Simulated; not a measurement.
Input and output of a self-consistent single point for TiGe2 (Fddd, 6 atoms in the cell) (unnamed code).

Method: PBEsol, default PAW files made with PBE (plane waves; the unnamed code).

```
CELL_PARAMETERS angstrom
      0.00000     4.29700     4.43200
      2.51500     0.00000     4.43200
      2.51500     4.29700     0.00000
ATOMIC_POSITIONS crystal
  Ti 0.00000 0.00000 0.00000
  Ti 0.25000 0.25000 0.25000
  Ge 0.66700 0.66700 0.33300
  Ge 0.33300 0.33300 0.66700
  Ge 0.58300 0.58300 0.91700
  Ge 0.91700 0.91700 0.58300
```

Reference input (self-consistent single point, DFT, PBEsol, plane waves, default PAW files made with PBE): basis.ecutwfc = 420 eV; kpoints.mp_grid.grid = 6 6 6; hamiltonian.xc = pbesol; hamiltonian.pseudopotentials = {kind: paw} (the program's default PAW files); scf.occupations.method = gaussian; scf.occupations.width = 0.05 eV. This run's input differs from it in these lines:

Unnamed-code input:
```diff
@@ -16,3 +16,3 @@
 kpoints:
-  mp_grid: { grid: [6, 6, 6] }
+  mp_grid: { grid: [5, 5, 5] }
 hamiltonian:
@@ -21,3 +21,3 @@
 scf:
-  occupations: { method: gaussian, width: 0.05 }
+  occupations: { method: gaussian, width: 0.1 }
 output:
```

Output, abridged:

```
SCF iter   1: F=—  HF=-21964.760851 eV  |F-HF|=—  |Δ(HF+E_count)|=         —  Δρ=3.95e-3  dr2=9.28e-3  ethr=1.77e-3  ⟨swp⟩=5.9  Hψ=5171  notcnv=0  defer=3
all-band conjugate gradients solve this SCF's bands
preconditioner: auto → Kerker (q_TF=auto, 2.648 Å⁻¹)
SCF iter   2: F=—  HF=-21964.757992 eV  |F-HF|=—  |Δ(HF+E_count)|=   2.86e-3  Δρ=1.96e-3  dr2=2.48e-3  ethr=1.16e-5  ⟨swp⟩=2.0  Hψ=2379  notcnv=0  defer=6
SCF iter   3: F=—  HF=-21964.757781 eV  |F-HF|=—  |Δ(HF+E_count)|=   2.10e-4  Δρ=7.73e-4  dr2=6.34e-4  ethr=3.10e-6  ⟨swp⟩=2.8  Hψ=2306  notcnv=0  defer=6
SCF iter   4: F=—  HF=-21964.757682 eV  |F-HF|=—  |Δ(HF+E_count)|=   9.92e-5  Δρ=2.24e-4  dr2=7.28e-5  ethr=7.92e-7  ⟨swp⟩=2.2  Hψ=1719  notcnv=0  defer=6
SCF iter   5: F=—  HF=-21964.757657 eV  |F-HF|=—  |Δ(HF+E_count)|=   2.45e-5  Δρ=4.18e-5  dr2=1.41e-6  ethr=9.10e-8  ⟨swp⟩=2.0  Hψ=1577  notcnv=0  defer=6
SCF iter   6: F=-21964.757658 eV  HF=-21964.757658 eV  |F-HF|=3.35e-8  |Δ(HF+E_count)|=   1.50e-7  Δρ=9.00e-6  dr2=7.74e-8  ethr=1.25e-10  ⟨swp⟩=6.3  Hψ=5499  notcnv=0
SCF 1 converged in 6 iterations: F = -21964.757658 eV  dr2 = 7.74e-8
Free energy (F): -21964.757658 eV
Internal energy: -21964.739702 eV  (E = F + TS)
E sigma→0 (E₀):  -21964.748680 eV
Entropy (-TS):   -0.017955 eV (-2.993 meV/atom)
Fermi energy:    13.590166 eV
--- Forces (eV/Å), atoms counted from 1 ---
  atom   1  Ti     0.00000000     0.00000000     0.00000000
  atom   2  Ti    -0.00000000     0.00000000     0.00000000
  atom   3  Ge     0.00000000     0.00000000     0.10271036
  atom   4  Ge     0.00000000     0.00000000    -0.10271036
  atom   5  Ge     0.00000000     0.00000000    -0.10271036
  atom   6  Ge     0.00000000     0.00000000     0.10271036
--- Stress (GPa, compression-positive) ---
       -1.293774       0.000000       0.000000
        0.000000       2.882453       0.000000
        0.000000       0.000000      -7.640087
  P = ⅓ Tr σ = -2.0171 GPa (-20.171 kbar)
  The stress holds the Pulay correction. Without it, at fixed plane waves, as pw.x and ABINIT print it: P = -2.0477 GPa
```

The run converged in 6 iterations. Against the reference run the free energy goes up by 13.4 meV/atom, the pressure goes from -2.16 to -2.02 GPa and the largest force goes from 0.136 to 0.103 eV/Å.

The starting cell comes from a database of published, mostly measured structures (it also holds non-ambient and calculated ones), without a prior relaxation at this level. Spin polarisation is off. The unnamed code's pressure includes its estimate of the finite-basis (Pulay) stress.
